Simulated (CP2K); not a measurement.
Worked example: self-consistent single point of a (110) slab of SiS2 (cut from a parent of space group no. 72; 6 atoms in the cell) in CP2K.

Computed with PBE, GPW, DZVP-MOLOPT-SR-GTH basis, GTH-PBE potentials (GTH_POTENTIALS) in CP2K.

The change in words: vacuum of 5 angstrom (first run: 14 Å). Reference geometry:
```
S2Si
1.0
    6.29870     0.00000     0.00000
  -10.17778     4.96251     0.00000
    0.00000     0.00000    17.12691
S Si
4 2
Direct
  0.00000   0.39631   0.59129
  0.00000   0.32748   0.40871
  0.00000   0.72464   0.52485
  0.00000   0.99914   0.47516
  0.50000   0.61189   0.50000
  0.50000   0.11189   0.50000
```

Reference input (self-consistent single point, DFT PBE, GPW, DZVP-MOLOPT-SR-GTH basis, GTH-PBE potentials (GTH_POTENTIALS)): CUTOFF = 400 Ry; REL_CUTOFF = 50 Ry; SMEAR/METHOD = FERMI_DIRAC; ELECTRONIC_TEMPERATURE = 116.05 K; KPOINTS/SCHEME = MONKHORST-PACK 4 4 1; GAMMA_CENTERED = T; XC_FUNCTIONAL = PBE; S/BASIS_SET = DZVP-MOLOPT-SR-GTH-q6; S/POTENTIAL = GTH-PBE-q6; Si/BASIS_SET = DZVP-MOLOPT-SR-GTH-q4; Si/POTENTIAL = GTH-PBE-q4; METHOD = GPW. This run's input differs from it in these lines:

```diff
@@ -66,3 +66,3 @@
       B -10.17777900 4.96250500 0.00000000
-      C 0.00000000 0.00000000 17.12690600
+      C 0.00000000 0.00000000 8.12689300
       PERIODIC XYZ
@@ -70,8 +70,8 @@
     &COORD
-      S       -4.03354542     1.96668539    10.12689974
-      S       -3.33296818     1.62509632     7.00000626
-      S       -7.37525631     3.59604451     8.98900523
-      S      -10.16904647     4.95824717     8.13800353
-      Si      -3.07834905     3.03651711     8.56350438
-      Si       2.01054045     0.55526461     8.56350438
+      S       -4.03354542     1.96668539     5.62689005
+      S       -3.33296818     1.62509632     2.50000295
+      S       -7.37525631     3.59604451     4.48899500
+      S      -10.16904647     4.95824717     3.63799552
+      Si      -3.07834905     3.03651711     4.06349526
+      Si       2.01054045     0.55526461     4.06349526
     &END COORD
```

Output, abridged:

```
 SCF WAVEFUNCTION OPTIMIZATION

  Step     Update method      Time    Convergence         Total energy    Change
     1 NoMix/Diag. 0.20E+00      -     1.57902920       -49.0778051807 -4.91E+01
     2 Broy./Diag. 0.20E+00      -     0.01879536       -48.1014405803  9.76E-01
     3 Broy./Diag. 0.20E+00      -     0.09765937       -48.3351180964 -2.34E-01
     4 Broy./Diag. 0.20E+00      -     0.00097030       -48.8631616629 -5.28E-01
     5 Broy./Diag. 0.20E+00      -     0.00266058       -48.8225539275  4.06E-02
     6 Broy./Diag. 0.20E+00      -     0.00042972       -48.8236617081 -1.11E-03
   [... 18 lines left out ...]
    25 Broy./Diag. 0.20E+00      -     0.00000193       -48.8484808233 -2.74E-05
    26 Broy./Diag. 0.20E+00      -     0.00000028       -48.8484921565 -1.13E-05
    27 Broy./Diag. 0.20E+00      -     0.00000046       -48.8484907967  1.36E-06
    28 Broy./Diag. 0.20E+00      -     0.00000009       -48.8484917690 -9.72E-07
  *** SCF run converged in    28 steps ***

  Overlap energy of the core charge distribution:               0.00000000208864
  Self energy of the core charge distribution:               -117.23419917875458
  Core Hamiltonian energy:                                     26.39392178992747
  Hartree energy:                                              53.54647704422609
  Exchange-correlation energy:                                -11.55469142651950
  Electronic entropic energy:                                  -0.00000000000000
  Fermi energy:                                                 0.02564971714418

  Total energy:                                               -48.84849176903188
  Total energy (extrapolated to T->0):                        -48.84849176903188

                     Mulliken Population Analysis

   [... lines left out ...]

 STRESS| Analytical stress tensor [bar]
 STRESS|                        x                   y                   z
 STRESS|      x        1.40782426410E+04   1.73563415309E+03   6.27346431307E+02
 STRESS|      y        1.73563415309E+03   1.67915698728E+04  -3.05884349504E+02
 STRESS|      z        6.27346431307E+02  -3.05884349504E+02   1.27363792844E+04
 STRESS| 1/3 Trace                                             1.45353972661E+04
```

The run converged in 28 iterations. Against the reference run the free energy goes up by 6.8 meV/atom, the largest force hardly changes (0.510 to 0.507 eV/Å) and the gap on the mesh hardly changes (3.355 to 3.350 eV).

The starting cell comes from a database of computed structures (which also holds hypothetical and non-ambient phases and stackings), without a prior relaxation at this level. The slab is cut from that crystal, and its faces are unrelaxed. Its lattice was rescaled by up to half a per cent. Spin polarisation is off, though cut faces can carry moments; a gap of a slab can lie between surface states. Values carry the incompleteness of an atom-centred basis.

Cost on one core of a shared machine: roughly 50 s.
